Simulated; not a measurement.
Start of a relaxation of Ti-slab on hBN (a run towards one local minimum of the spacing) (the planes next to the gap being B/N below and Ti above; layers strained to one cell):

```
CELL_PARAMETERS angstrom
      5.01764     0.00000     0.00000
     -2.50882     4.34540     0.00000
      0.00000     0.00000    28.00000
ATOMIC_POSITIONS crystal
  B  0.16667 0.33333 0.32143
  B  0.16667 0.83333 0.32143
  B  0.66667 0.33333 0.32143
  B  0.66667 0.83333 0.32143
  N  0.33333 0.16667 0.32143
  N  0.33333 0.66667 0.32143
  N  0.83333 0.16667 0.32143
  N  0.83333 0.66667 0.32143
  Ti 0.00000 0.00000 0.43214
  Ti 0.33333 0.66667 0.43214
  Ti 0.66667 0.33333 0.43214
  Ti 0.00000 0.33333 0.51429
  Ti 0.33333 0.00000 0.51429
  Ti 0.66667 0.66667 0.51429
  Ti 0.00000 0.00000 0.59643
  Ti 0.33333 0.66667 0.59643
  Ti 0.66667 0.33333 0.59643
  Ti 0.00000 0.33333 0.67857
  Ti 0.33333 0.00000 0.67857
  Ti 0.66667 0.66667 0.67857
```

Level of theory: PBE+D3(BJ) (plane waves to 420 eV, PAW). Spin–orbit coupling is left out; the runs are not spin-polarised. Its k-point mesh 9×9×1, Fermi–Dirac width 0.05 eV. A dipole correction is on.

Held fixed: the whole cell; x and y of atoms 15, 16, 17, 18, 19, 20 are held; free forces relaxed under 0.012 eV/Å.

What does it relax into, and how much energy is released?

The energy falls by 1.340 eV, and the end has space group P3, which the start had and the run cannot lower; the largest move of an atom within the cell is 0.727 Å (B2).

```
CELL_PARAMETERS angstrom
      5.01764     0.00000     0.00000
     -2.50882     4.34540     0.00000
      0.00000     0.00000    28.00000
ATOMIC_POSITIONS crystal
  B  0.16916 0.33752 0.34739
  B  0.16836 0.83084 0.34739
  B  0.66667 0.33333 0.33472
  B  0.66248 0.83164 0.34739
  N  0.33555 0.16733 0.34197
  N  0.33333 0.66667 0.34251
  N  0.83267 0.16822 0.34197
  N  0.83178 0.66445 0.34197
  Ti 0.00000 0.00000 0.41868
  Ti 0.33333 0.66667 0.42664
  Ti 0.66667 0.33333 0.41357
  Ti 0.96397 0.29869 0.49996
  Ti 0.33472 0.03603 0.49996
  Ti 0.70131 0.66528 0.49996
  Ti 0.00000 0.00000 0.58495
  Ti 0.33333 0.66667 0.58015
  Ti 0.66667 0.33333 0.58455
  Ti 0.00000 0.33333 0.66066
  Ti 0.33333 0.00000 0.66066
  Ti 0.66667 0.66667 0.66066
```
